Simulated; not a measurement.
Input of the mobility step, PBEsol, finite-displacement electron-phonon coupling, linearised Boltzmann equation run with an electronic-structure code, Si (Fd-3m). Condition of this run: supercell 5x5x5, k mesh 10x10x10.

Input:
```
crystal:
  lattice:
    - [0.0, 2.7168509391, 2.7168509391]
    - [2.7168509391, 0.0, 2.7168509391]
    - [2.7168509391, 2.7168509391, 0.0]
  atoms:
    - { symbol: Si, position: [0.0, 0.0, 0.0] }
    - { symbol: Si, position: [0.25, 0.25, 0.25] }
kpoints:
  mp_grid: { grid: [10, 10, 10] }
hamiltonian:
  xc: pbesol
  pseudopotentials: { kind: paw }
scf:
  occupations: { method: fixed }
phonons:
  supercell: [5, 5, 5]
  carrier_mobility: { temperatures: [150, 200, 250, 300, 350, 400, 500, 600] }
```

An excerpt of its output:

```
--- Carrier mobility (electrons): potentials and phonons of a 5×5×5 supercell ---
  scattering by the run's harmonic phonons alone; scattering by impurities, by other carriers and their screening is left out, and so is spin–orbit coupling
  band edge at 6.6280 eV
  valley at (0.0000 0.4200 0.4200), 6 points alike, 0.00 meV above the edge
  a displaced site's charge and quadrupole, each over the dielectric constant: up to 0.000 e and 0.548 e·Å; the charges' sum missed by 0.034 e
  the run chose the mesh 100×100×100 (1.5 steps from a valley's bottom to the thermal energy of 150 K, as the couplings on a denser one leave too little of the memory); type phonons.carrier_mobility.mesh for another
  mobility, cm²/(V·s), of a tensor a third of its trace; what the velocities' spread within the cells of the mesh adds; mean energy transported, in kT; Lorenz number, in (k/e)²:
           mesh  steps/k_T     T (K)         cm⁻³     solution         MRTA        SERTA  in cells    energy    Lorenz
    100×100×100       1.47    150.00          few     6.9041e3     6.8761e3     6.6135e3    7.75 %     1.804     1.359
    100×100×100       1.70    200.00          few     3.6841e3     3.6729e3     3.5485e3    5.93 %     1.729     1.239
    100×100×100       1.90    250.00          few     2.2171e3     2.2120e3     2.1459e3    4.88 %     1.678     1.222
    100×100×100       2.08    300.00          few     1.4584e3     1.4558e3     1.4170e3    4.19 %     1.645     1.246
    100×100×100       2.25    350.00          few     1.0239e3     1.0224e3     9.9776e2    3.70 %     1.624     1.282
    100×100×100       2.41    400.00          few     7.5438e2     7.5347e2     7.3687e2    3.33 %     1.610     1.322
    100×100×100       2.69    500.00          few     4.5389e2     4.5348e2     4.4494e2    2.81 %     1.599     1.405
    100×100×100       2.95    600.00          few     3.0051e2     3.0029e2     2.9539e2    2.45 %     1.600     1.489
       50×50×50       0.74    150.00          few     7.3091e3     7.2798e3     7.1965e3   30.43 %     1.740     1.362
       50×50×50       0.85    200.00          few     3.7909e3     3.7793e3     3.7331e3   23.61 %     1.697     1.244
       50×50×50       0.95    250.00          few     2.2547e3     2.2494e3     2.2225e3   19.58 %     1.660     1.229
       50×50×50       1.04    300.00          few     1.4750e3     1.4723e3     1.4554e3   16.87 %     1.634     1.252
       50×50×50       1.13    350.00          few     1.0328e3     1.0313e3     1.0200e3   14.93 %     1.617     1.287
       50×50×50       1.20    400.00          few     7.5985e2     7.5891e2     7.5101e2   13.45 %     1.606     1.327
       50×50×50       1.35    500.00          few     4.5657e2     4.5615e2     4.5186e2   11.35 %     1.597     1.409
       50×50×50       1.47    600.00          few     3.0217e2     3.0194e2     2.9940e2    9.91 %     1.600     1.490
  SERTA leaves out what is scattered into a state
  not converged in the mesh: from the mesh of half the divisions the mobility moves by up to 5.87 %; 7.8 % of it stand in the velocities' spread within the cells; MRTA moves by up to 5.87 %
  the changes of the potential over all sites missed a rigid shift's by 0.02 % (the site terms' by 1.11 %)
  the long waves of the potentials, up to 0.401 1/Å, are read off 3 elongated supercells
  the phonons are corrected at the wavevectors of the elongated supercells: the repeat alone misses a frequency there by up to 4.18 %, and what leaves one of them out by up to 2.47 %
```

Scattering by harmonic phonons alone: no impurities, screening or carrier-carrier scattering, bands fixed at 0 K. From a coarser fine mesh the values given move by up to 6 %. The mesh was bound by memory.
